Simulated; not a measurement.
A computed series for Rh: response to strain

The reference is Rh in the fcc (Cu type) structure (space group Fm-3m, No. 225; relaxed with 0.1 eV smearing).

```yaml
crystal:
  lattice:
    - [0.00000, 1.90077, 1.90077]
    - [1.90077, 0.00000, 1.90077]
    - [1.90077, 1.90077, 0.00000]
  atoms:
    - { symbol: Rh, position: [0.00000, 0.00000, 0.00000] }
```

Cartesian axes are those of the cell as printed.

Strains are applied to the cell and any free atomic positions relax; under biaxial strain the out-of-plane vector relaxes too.

Calculations: r2SCAN, PAW, 500 eV (no SOC).

Candidates:
(a) biaxial strain −2.50 %, plane normal [001], relaxed out of plane
(b) biaxial strain −1.50 %, plane normal [001], relaxed out of plane
(c) biaxial strain −3.00 %, plane normal [001], relaxed out of plane
(d) biaxial strain −1.00 %, plane normal [001], relaxed out of plane

Notes on the quantities. energy relative to the base: free energy F.

Order them by energy relative to the base, lowest first.

(d) biaxial strain −1.00 %, plane normal [001], relaxed out of plane (+4.1 meV/atom), (b) biaxial strain −1.50 %, plane normal [001], relaxed out of plane (+9.4 meV/atom), (a) biaxial strain −2.50 %, plane normal [001], relaxed out of plane (+27 meV/atom), (c) biaxial strain −3.00 %, plane normal [001], relaxed out of plane (+40 meV/atom)

Stability against distortions was not tested. The final runs are not spin-polarised.
